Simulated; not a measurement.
## Effect of tensor shear ε_xz = +1.33 % on MoTe2

The reference is MoTe$_{2}$ (space group P6_3/mmc, No. 194; a = 3.434 Å, c = 13.329 Å; layered, stacked along the Cartesian z axis). Axes: x lies along a and z along c of the hexagonal cell.

Modification: a pure shear with ε_xz = ε_zx = 0.0133, atoms relaxed at fixed cell.

Calculations: PBEsol-D3(BJ)/PAW, no SOC. Γ-centred 11×11×3 mesh, Fermi–Dirac width 0.05 eV.

| quantity | base | changed | shift |
|---|---|---|---|
| volume per atom | 22.69 Å³ | 22.68 Å³ | -0.004 Å³ |
| space group | P6_3/mmc (No. 194) | C2/c (No. 15) | – |
| shortest interatomic distance | 2.688 Å | 2.683 Å | -0.0056 Å |
| energy relative to the base (free energy F) | 0 meV/atom | +2.3 meV/atom | +2.3 meV/atom |
| pressure (mean of the normal stresses, compression positive) | 0.00 GPa | 0.11 GPa | +0.11 GPa |
| band gap (an upper bound: an edge found on the path is not a true extremum; the changed cell) | 0.33 eV | 0.34 eV | +0.01 eV |
| largest internal atomic displacement | – | 0.041 Å | – |
| stress (xx, yy, zz, yz, xz, xy; compression positive) | – | (0.06, 0.10, 0.19, 0.00, -1.20, 0.00) GPa | – |

With Te present, leaving out spin-orbit coupling can change the band edges. The cells carry an imposed strain or load. No phonon test of stability was made.
